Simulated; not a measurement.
The starting structures come from a database of crystals and need not be the phases stable at ambient conditions.

# Evanescent states of AlPO4 (P3_121, not sure to be the ambient phase, 18 atoms a cell, 12.9 Å³ an atom, 4 GPa at this level) along the normal of (100)

All values below come from PBEsol (plane waves, PAW).

No gap correction and no spin-orbit coupling; mid-gap values are interpolated between computed energies.

Energies count from the valence-band top; κ is the least over a 6×4 mesh across the current.

```tsv
E (eV)	κ (1/Å)	where
0.14	0.326	off Γ
0.41	0.426	off Γ
0.68	0.479	Γ
0.94	0.491	Γ
1.22	0.500	Γ
1.49	[?]	Γ
1.75	[?]	Γ
2.02	[?]	Γ
2.29	[?]	Γ
2.56	0.500	Γ
2.83	[?]	Γ
3.10	[?]	Γ
3.38	[?]	Γ
3.65	[?]	Γ
3.92	[?]	Γ
4.18	[?]	Γ
4.46	[?]	Γ
4.72	0.351	Γ
5.00	0.311	Γ
5.26	0.260	Γ
5.54	0.188	Γ
5.80	0.015	Γ
```

Q: Fill in the missing entries.

A: 
- 1.49, κ (1/Å): 0.505
- 1.75, κ (1/Å): 0.507
- 2.02, κ (1/Å): 0.507
- 2.29, κ (1/Å): 0.505
- 2.83, κ (1/Å): 0.492
- 3.10, κ (1/Å): 0.482
- 3.38, κ (1/Å): 0.469
- 3.65, κ (1/Å): 0.454
- 3.92, κ (1/Å): 0.434
- 4.18, κ (1/Å): 0.412
- 4.46, κ (1/Å): 0.384
